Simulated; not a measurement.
Terminations of the (100) surface of alpha tin, measured from the surface '1 pair of surface atoms bonded, H on every dangling bond'. Atoms come from or go to: Cl: ½ Cl2(g), F: ½ F2(g), H: ½ H2(g). ΔE is the energy of forming the row's surface from that one (negative: more stable at these reservoirs); the vacuum level's shift is aligned on the shared bottom. No zero-point or thermal terms. These are constructed structures in small cells; real faces may alloy, dewet or reconstruct in larger ones, and not all known structures of the face are among them. Slabs of about 16 Å with all that they carry, Fermi-Dirac smearing of 0.025 eV. Bottom of the slabs: built like the top, H on every dangling bond, free. Relaxed from the named starts with such symmetry as they have, on meshes of like density; energies extrapolated to zero smearing; no spin-orbit coupling, no U. Spin-polarised runs, if any, are marked in brackets, and their order is one that fits the cell; the others ran without spin. Where a second, spin-polarised start was run, the lower counts. A dash marks a value that is undefined for that row (no clear gap, or no work function of a gapped slab) or was not read reliably on its mesh.

All values below come from PBE (plane waves to 420 eV, PAW).

| surface | atoms added per 1x1 | ΔE per 1x1 (eV) | shift of the vacuum level (eV) |
|---|---|---|---|
| unpaired: 0 pairs of surface atoms bonded, H on every dangling bond | +1 H | … | 0.00 |
| 1 pair of surface atoms bonded, Cl on a paired Sn at depth 0.0 Å, H on the other 1 dangling bonds | +0.5 Cl, -0.5 H | … | 0.93 |
| 1 pair of surface atoms bonded, no caps | -1 H | … | -0.44 |
| unpaired: 0 pairs of surface atoms bonded, F on every dangling bond (like top atoms buckled by 2.1 Å) | +2 F, -1 H | -6.36 | 2.51 |
| 1 pair of surface atoms bonded, H on every dangling bond | none | 0.00 | 0.00 |
| 1 pair of surface atoms bonded, Cl on every dangling bond | +1 Cl, -1 H | … | 1.54 |

Q: What belongs in the gaps?

A: 
- unpaired: 0 pairs of surface atoms bonded, H on every dangling bond, ΔE per 1x1 (eV): 0.29
- 1 pair of surface atoms bonded, Cl on a paired Sn at depth 0.0 Å, H on the other 1 dangling bonds, ΔE per 1x1 (eV): -0.86
- 1 pair of surface atoms bonded, no caps, ΔE per 1x1 (eV): 0.10
- 1 pair of surface atoms bonded, Cl on every dangling bond, ΔE per 1x1 (eV): -1.67
